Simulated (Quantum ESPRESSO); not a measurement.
Worked example: self-consistent single point of Zr5Ge3 (P6_3/mcm, 16 atoms in the cell) in Quantum ESPRESSO

Level of theory: LDA (PZ), PSlibrary ultrasoft (LDA) pseudopotentials (plane waves; Quantum ESPRESSO).

This input was run:

```fortran
&control
    calculation = 'scf'
    prefix = 'scf'
    outdir = './tmp'
    pseudo_dir = './'
    tprnfor = .true.
    tstress = .true.
/
&system
    ibrav = 0
    nat = 16
    ntyp = 2
    ecutwfc = 55
    ecutrho = 330
    occupations = 'smearing'
    smearing = 'cold'
    degauss = 0.019992
/
&electrons
    conv_thr = 1e-10
    mixing_beta = 0.3
/
ATOMIC_SPECIES
Zr    91.2240  Zr.pz-spn-rrkjus_psl.1.0.0.UPF
Ge    72.6300  Ge.pz-n-rrkjus_psl.1.0.0.UPF
ATOMIC_POSITIONS crystal
Zr    0.0000000000    0.7458900000    0.7500000000
Zr    0.0000000000    0.2541100000    0.2500000000
Zr    0.2541100000    0.0000000000    0.2500000000
Zr    0.7458900000    0.0000000000    0.7500000000
Zr    0.2541100000    0.2541100000    0.7500000000
Zr    0.7458900000    0.7458900000    0.2500000000
Zr    0.3333333333    0.6666666667    0.5000000000
Zr    0.6666666667    0.3333333333    0.5000000000
Zr    0.6666666667    0.3333333333    0.0000000000
Zr    0.3333333333    0.6666666667    0.0000000000
Ge    0.3880500000    0.0000000000    0.7500000000
Ge    0.6119500000    0.0000000000    0.2500000000
Ge    0.3880500000    0.3880500000    0.2500000000
Ge    0.6119500000    0.6119500000    0.7500000000
Ge    0.0000000000    0.3880500000    0.7500000000
Ge    0.0000000000    0.6119500000    0.2500000000
K_POINTS automatic
3 3 4  0 0 0
CELL_PARAMETERS angstrom
   8.0772297851     0.0000000000     0.0000000000
  -4.0386148926     6.9950861861     0.0000000000
   0.0000000000     0.0000000000     5.6199300000
```

Output, abridged:

```
     file Zr.pz-spn-rrkjus_psl.1.0.0.UPF: wavefunction(s)  4S renormalized
     Message from routine setup:
     using ibrav=0 with symmetry is DISCOURAGED, use correct ibrav instead
     G-vector sticks info
     --------------------
     sticks:   dense  smooth     PW     G-vecs:    dense   smooth      PW
     Sum        5305    3535    967               217033   117981   17205

     bravais-lattice index     =            0
     lattice parameter (alat)  =      15.2638  a.u.
     unit-cell volume          =    2142.8068 (a.u.)^3
     number of atoms/cell      =           16
     number of atomic types    =            2
     number of electrons       =       144.00
     number of Kohn-Sham states=           86
     kinetic-energy cutoff     =      55.0000  Ry
     charge density cutoff     =     330.0000  Ry
     scf convergence threshold =      1.0E-10
     mixing beta               =       0.3000
     number of iterations used =            8  plain     mixing
     Exchange-correlation= LDA
                           (   1   1   0   0   0   0   0)

     crystal axes: (cart. coord. in units of alat)
               a(1) = (   1.000000   0.000000   0.000000 )
               a(2) = (  -0.500000   0.866025   0.000000 )
               a(3) = (   0.000000   0.000000   0.695774 )

     reciprocal axes: (cart. coord. in units 2 pi/alat)
               b(1) = (  1.000000  0.577350 -0.000000 )
               b(2) = (  0.000000  1.154701  0.000000 )
               b(3) = (  0.000000 -0.000000  1.437247 )

     ./Zr.pz-spn-rrkjus_psl.1.0.0.UPF
     Pseudo is Ultrasoft + core correction, Zval = 12.0
     Using radial grid of 1225 points,  6 beta functions with:
     Q(r) pseudized with 0 coefficients

     ./Ge.pz-n-rrkjus_psl.1.0.0.UPF
     Pseudo is Ultrasoft + core correction, Zval =  4.0
     Using radial grid of 1207 points,  4 beta functions with:
     Q(r) pseudized with 0 coefficients

   [... lines left out ...]
        15        Ge     tau(  15) = (  -0.1940250   0.3360612   0.5218308  )
        16        Ge     tau(  16) = (  -0.3059750   0.5299642   0.1739436  )

     number of k points=     9  Marzari-Vanderbilt smearing, width (Ry)=  0.0200
                       cart. coord. in units 2pi/alat
        k(    1) = (   0.0000000   0.0000000   0.0000000), wk =   0.0555556
        k(    2) = (   0.0000000   0.0000000   0.3593119), wk =   0.1111111
        k(    3) = (   0.0000000   0.0000000  -0.7186237), wk =   0.0555556
        k(    4) = (   0.0000000   0.3849002   0.0000000), wk =   0.3333333
        k(    5) = (   0.0000000   0.3849002   0.3593119), wk =   0.6666667
        k(    6) = (   0.0000000   0.3849002  -0.7186237), wk =   0.3333333
        k(    7) = (   0.3333333   0.5773503   0.0000000), wk =   0.1111111
        k(    8) = (   0.3333333   0.5773503   0.3593119), wk =   0.2222222
        k(    9) = (   0.3333333   0.5773503  -0.7186237), wk =   0.1111111

     Dense  grid:   217033 G-vectors     FFT dimensions: (  90,  90,  64)

     Smooth grid:   117981 G-vectors     FFT dimensions: (  75,  75,  54)

     Initial potential from superposition of free atoms

     starting charge     143.9784, renormalised to     144.0000
     Self-consistent Calculation

     iteration #  1     ecut=    55.00 Ry     beta= 0.30
     Davidson diagonalization with overlap
     ethr =  1.00E-02,  avg # of iterations =  2.0

     Threshold (ethr) on eigenvalues was too large:
     Diagonalizing with lowered threshold

     Davidson diagonalization with overlap
     ethr =  7.06E-04,  avg # of iterations =  1.8

     total energy              =   -1067.36776206 Ry
     estimated scf accuracy    <       1.04671535 Ry

     iteration #  2     ecut=    55.00 Ry     beta= 0.30
     Davidson diagonalization with overlap
     ethr =  7.27E-04,  avg # of iterations =  5.4

     total energy              =   -1067.38159342 Ry
     estimated scf accuracy    <       2.25860965 Ry

     iteration #  3     ecut=    55.00 Ry     beta= 0.30
     Davidson diagonalization with overlap
     ethr =  7.27E-04,  avg # of iterations =  3.8

     total energy              =   -1067.60302294 Ry
     estimated scf accuracy    <       0.08619511 Ry

   [... 10 blocks of this kind left out ...]

     iteration # 14     ecut=    55.00 Ry     beta= 0.30
     Davidson diagonalization with overlap
     ethr =  1.00E-13,  avg # of iterations =  5.8

     total energy              =   -1067.61825447 Ry
     estimated scf accuracy    <          2.1E-10 Ry

     iteration # 15     ecut=    55.00 Ry     beta= 0.30
     Davidson diagonalization with overlap
     ethr =  1.00E-13,  avg # of iterations =  2.3
     End of self-consistent calculation

          k = 0.0000 0.0000 0.0000 ( 14713 PWs)   bands (ev):

   -36.0370 -36.0166 -36.0166 -36.0005 -35.9995 -35.9995 -35.4467 -35.4454
   -35.2404 -35.2398 -14.3552 -14.3363 -14.2785 -14.2348 -14.1961 -14.1961
   -14.1927 -14.1927 -14.1313 -14.1313 -14.0980 -14.0802 -14.0711 -14.0711
   -14.0681 -14.0681 -14.0593 -14.0593 -13.9826 -13.9122 -13.5857 -13.5857
   -13.5766 -13.5766 -13.4138 -13.4138 -13.4097 -13.4097 -12.7216 -12.7215
     2.6105   3.9824   3.9824   4.6814   4.6814   4.9319   8.2287   8.6944
     9.0402   9.0402   9.4212   9.4212   9.4451   9.8498   9.8498  10.1902
    10.1902  11.1119  11.1805  11.1805  11.2904  11.2904  11.3968  11.4538
    11.4725  11.5286  11.5286  11.8274  12.0602  12.0602  12.1351  12.1360
    13.2339  13.2713  13.2713  13.3272  13.3272  13.3437  13.9642  13.9642
    14.3564  15.1263  15.1263  15.2627  15.2627  15.7249

          k = 0.0000 0.0000 0.3593 ( 14719 PWs)   bands (ev):

   -36.0316 -36.0141 -36.0141 -36.0058 -36.0020 -36.0020 -35.4171 -35.4161
   -35.2712 -35.2708 -14.2782 -14.2590 -14.2590 -14.2343 -14.1979 -14.1905
   -14.1905 -14.1625 -14.1100 -14.1100 -14.0918 -14.0918 -14.0656 -14.0523
   -14.0523 -14.0186 -14.0125 -14.0000 -14.0000 -13.8921 -13.5647 -13.5647
   -13.5580 -13.5580 -13.4423 -13.4423 -13.4386 -13.4386 -12.9709 -12.9686
     2.9006   4.1319   4.1319   4.5094   4.6647   4.6647   8.6201   8.7007
     8.7007   9.1096   9.3566   9.3566   9.7681  10.2746  10.2746  10.2784
    10.2784  10.6091  10.9223  10.9366  10.9366  11.0567  11.0567  11.2965
    11.6270  11.6312  11.6312  11.8475  12.1404  12.1404  12.6226  12.6771
    12.7800  13.2936  13.2936  13.3588  13.3588  13.4550  14.2538  14.2538
    14.8429  14.8429  15.1374  15.1738  15.1738  15.3108

   [... 7 blocks of this kind left out ...]

     the Fermi energy is    12.7816 ev

!    total energy              =   -1067.61825447 Ry
     estimated scf accuracy    <          1.8E-11 Ry
     smearing contrib. (-TS)   =      -0.00193534 Ry
     internal energy E=F+TS    =   -1067.61631913 Ry

     The total energy is F=E-TS. E is the sum of the following terms:
   [... lines left out ...]
     atom    4 type  1   force =    -0.00043440   -0.00000000   -0.00000000
     atom    5 type  1   force =     0.00021720    0.00037621   -0.00000000
     atom    6 type  1   force =    -0.00021720   -0.00037621    0.00000000
     atom    7 type  1   force =    -0.00000000   -0.00000000   -0.00000000
     atom    8 type  1   force =     0.00000000    0.00000000    0.00000000
     atom    9 type  1   force =     0.00000000   -0.00000000   -0.00000000
     atom   10 type  1   force =    -0.00000000    0.00000000    0.00000000
     atom   11 type  2   force =    -0.00232128   -0.00000000    0.00000000
     atom   12 type  2   force =     0.00232128    0.00000000   -0.00000000
     atom   13 type  2   force =    -0.00116064   -0.00201028   -0.00000000
     atom   14 type  2   force =     0.00116064    0.00201028    0.00000000
     atom   15 type  2   force =     0.00116064   -0.00201028    0.00000000
     atom   16 type  2   force =    -0.00116064    0.00201028   -0.00000000

     Total force =     0.005785     Total SCF correction =     0.000009

          total   stress  (Ry/bohr**3)                   (kbar)     P=      -60.81
  -0.00040868  -0.00000000  -0.00000000          -60.12       -0.00       -0.00
  -0.00000000  -0.00040868  -0.00000000           -0.00      -60.12       -0.00
  -0.00000000  -0.00000000  -0.00042280           -0.00       -0.00      -62.20

   JOB DONE.
```

The run converged in 15 iterations.

The starting cell comes from a database of computed structures (which also holds hypothetical and non-ambient phases and stackings), without a prior relaxation at this level. With a pressure of about -6 GPa the cell is away from its equilibrium volume at this level.

Cost on one core of a shared machine: roughly 10 min.
